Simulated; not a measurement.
## GaSb (model structure, started from the litharge type, P4/mmm, No. 123, run in a 4-atom cell; a and c are those of the 2-atom primitive cell): properties by level of theory

```tsv
level (code)	lattice constant a (Å)	lattice parameter c (Å)	enthalpy of formation (eV/atom)
PBE	3.239	4.680	0.116
PBEsol	3.185	4.557	0.114
PBE-D3(BJ)	3.192	4.560	0.100
```

The program's density-functional and Hartree–Fock values are scalar-relativistic unless marked +SOC, with PAW data made under PBE.

The computed numbers hold no vibrational or temperature effects.

A model structure was made by putting elements into a prototype or built by hand; it is no filed structure, need not be a known phase, and can be a saddle point held by its symmetry.

The program is a first-principles code.
